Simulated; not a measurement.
A computed series for InN: point defects

Base system: a 16-atom supercell of InN in the wurtzite structure (space group P6_3mc, No. 186; a = 3.5805 Å, c = 5.7878 Å) at its relaxed geometry.

One neutral defect a cell, atoms relaxed at fixed cell.

Level of theory: PBE (PAW; 420 eV plane waves; no spin-orbit coupling).

| variant | pressure | largest displacement of a host atom from its site in the perfect cell |
|---|---|---|
| perfect supercell | 0.0 GPa | – |
| H interstitial (started 2.19 Å from the nearest host atom) | … | … |
| Li interstitial (started 2.29 Å from the nearest host atom) | 4.3 GPa | 0.14 Å |
| N interstitial (started 2.29 Å from the nearest host atom) | 7.5 GPa | 0.57 Å |
| Li interstitial (started 2.19 Å from the nearest host atom) | 4.3 GPa | 0.14 Å |
| N vacancy, symmetric start | -0.6 GPa | 0.08 Å |

Complete the table.


- H interstitial (started 2.19 Å from the nearest host atom), pressure: 1.0 GPa
- H interstitial (started 2.19 Å from the nearest host atom), largest displacement of a host atom from its site in the perfect cell: 0.05 Å

The cell is small, so the values are those of an ordered compound at a high defect concentration; dilute-limit values will differ. The mesh was chosen for an insulator and is coarse for the gapless case. Defects with a symmetric start kept the site's symmetry and may sit on a saddle; the others started slightly shaken and may have settled in a local minimum. H was started only in the open channel of the wurtzite structure, not bound to N, so its values needn't be those of its most stable site. The final runs are not spin-polarised.
